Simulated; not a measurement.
The reference is SnF$_{4}$ (space group I4/mmm, No. 139; a = 4.105 Å, c = 8.177 Å; layered, stacked along the Cartesian z axis). Axes: x, y, z lie along a, b, c of the conventional cell.

It is then changed as follows: the cell is stretched by 0.55 % along y with no lateral relaxation, atoms relaxed at fixed cell.

Levels (PAW): PBEsol (420 eV, without spin-orbit coupling); r2SCAN (500 eV, no SOC); HSE06 (420 eV, scalar-relativistic without spin-orbit coupling).

At the geometry relaxed with PBEsol, these levels gave the following band gaps, in shuffled order: (a) 4.12 eV, (b) 3.29 eV, (c) 5.56 eV.

Q: Match each gap to its level.

A: (a) r2SCAN; (b) PBEsol; (c) HSE06.

Single points use the geometry relaxed with PBEsol. The hybrid gap comes from the SCF mesh plus the semilocal run's edge points and a few special points and is an upper bound. The cells carry an imposed strain or load. Stability against distortions was not tested. No dispersion term is included in the PBEsol runs.
